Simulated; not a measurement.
AlB2-type AlB2 was calculated with PBE-D4 (plane waves, PAW).

Run with plane-wave cutoff 520 eV, 24×24×18 k mesh (along the axes of the cell as run), Fermi–Dirac smearing 0.05 eV, scalar-relativistic PAW data made under PBE.

Computed at the level's own relaxed cell.

Q: What does this level give for the lattice parameter a, pressure derivative B′ of the bulk modulus and c axis length?

A: 
- lattice parameter a = 2.981 Å
- pressure derivative B′ of the bulk modulus = 3.8
- c axis length = 3.239 Å

The run finds no gap.

Measured, for comparison: lattice constant a 3.006 Å, lattice parameter c 3.255 Å (300 K, not corrected to a static lattice, Al-deficient sample, Al0.89B2; as tabulated in Loa et al. (2002), arXiv:cond-mat/0206051). Computed (rounded) less measured: lattice constant a -0.8 %, lattice parameter c -0.5 %. A static lattice is as a rule a little smaller and stiffer than an uncorrected measurement, which narrows the difference in the lattice constant a, lattice parameter c and would widen misses of the other sign.

Note: the bulk modulus comes from volumes at which shape and atoms were relaxed.

The result took very roughly 5 core-minutes.

The program is an electronic-structure code.
